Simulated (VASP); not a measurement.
# GaN: energy against strain

GaN (zinc blende, F-43m, 11.432 Å³/atom and stress up to 0.18 GPa in the relaxed cell, cube axes along x, y and z) under a strain ε along a cube axis (axis z), the other axes held. r2SCAN in VASP (plane waves, PAW), 600 eV, 12×12×12 Γ-centred mesh, Gaussian smearing 0.05 eV; ions are relaxed, or left where forces stay under 0.02 eV/Å, within the symmetry of each cell.

Here s stands for strain and y for E less E0.

```
strain (%)  E less E0 (meV/atom)
----------  --------------------
-1.50                       2.60
-1.00                       1.22
-0.50                       0.36
0.00                        0.00
0.50                        0.15
1.00                        0.81
1.50                        1.97
3.00                           ?
```

Fit y of the 7 rows that show it with a parabola. Least squares gives y = 0.000 - 0.2086·s + 1.0152·s². Residuals (row less fit): 0.003, -0.004, 0.002, 0.000, 0.000, 0.003, -0.001; standard error 0.003 (degrees of freedom: 4). Twice the quadratic coefficient over the volume, 2 × 1.0152 meV × 10⁴ × 0.1602 / 11.432 Å³, is the elastic constant C11 = 284.6 ± 0.4 GPa (± standard error of the fit, which holds the terms cut off).

Task: What does the fit predict for y at s = 3.00, and how far is the calculated value from it?

Result: y = 0.000 - 0.2086 × 3.0 + 1.0152 × 3.0² = 8.511 meV/atom. The calculation gives 8.42 meV/atom, 0.091 meV/atom below the prediction (1.1 % of the range of y in the table). The row lies outside the fitted rows, so this is an extrapolation. The scatter of the fitted rows lies at the last printed digit.

A polynomial of degree 3 through the 12 other runs of the series gives 8.45 there, so most of the miss is curvature that the fit leaves out. GaN is here a metastable form; wurtzite is the usual one. Rows are the converged runs of the series near zero and its far end; series whose fitted rows scatter by over a few per cent of the range, as at a crossing or softening among them, aren't shown in this form, nor equations of state whose B0' disagrees with the runs' pressures. Most that stay on the fit to the last digits aren't either.
